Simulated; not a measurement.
**HgS: energy against volume**

HgS (zinc blende, F-43m, 25.359 Å³/atom at rest, cube axes along x, y and z) under an equal strain ε along all three axes. PBEsol in a plane-wave DFT program (PAW, default set), scalar-relativistic without spin-orbit coupling, 420 eV, 10×10×10 Γ-centred mesh, Fermi-Dirac smearing 0.05 eV; ions are relaxed within the symmetry of each cell.

Here V stands for volume and E for E less E0.

```csv
volume (Å³/atom),E less E0 (meV/atom),pressure (GPa)
23.144,?,?
23.867,18.62,4.25
24.234,10.27,3.06
24.605,4.47,1.96
24.980,1.10,0.94
25.359,0.00,0.00
25.741,1.05,-0.87
26.127,4.13,-1.67
26.517,9.12,-2.41
26.911,15.90,-3.09
```

The 9 complete rows are fitted with the third-order Birch-Murnaghan form, a cubic in V^(-2/3), E against V. With u = V^(-2/3) - 0.1159, the rows have u = 0.0047336, 0.0035125, 0.0023091, 0.0011231, -0.0000458, -0.0011948, -0.0023274, -0.0034437, -0.0045440. Least squares gives E = 0.001 + 71.2·u + 800509·u² + 3253322·u³. Residuals (row less fit): 0.000, 0.002, -0.004, 0.005, 0.001, -0.003, 0.000, 0.004, -0.001; standard error 0.004 (degrees of freedom: 5). Its minimum lies at u = -0.0000445, so V0 = (0.1158555)^(-3/2) = 25.36. There d²E/du² = 1600000 and d³E/du³ = 1.952e7, so B0 = (4/9) × 25.36^(-7/3) × 1600000 × 0.160218 = 60.3 GPa (the last factor turns the table's units into GPa).

Q: What does the fit predict for E at V = 23.144, and how far is the calculated value from it?

A: u = 0.0072330, so E = 0.001 + 71.2 × 0.0072330 + 800509 × 0.0072330² + 3253322 × 0.0072330³ = 43.627 meV/atom. The calculation gives 43.60 meV/atom, 0.027 meV/atom below the prediction (0.1 % of the range of E in the table). The row lies outside the fitted rows, so this is an extrapolation. The fitted rows scatter only by rounding.

This level leaves no gap over 0.05 eV at strains ε of -3.00, -2.00, -1.50, -1.00, -0.50, 0.00, 0.50, 1.00, 1.50 and 2.00 %, where the mesh may be coarse. Other structures, which can take over under pressure, weren't tried. HgS is here metacinnabar; cinnabar is the stable form. Rows are the converged runs of the series near zero and its far end; series whose fitted rows scatter by over a few per cent of the range, as at a crossing or softening among them, aren't shown in this form.
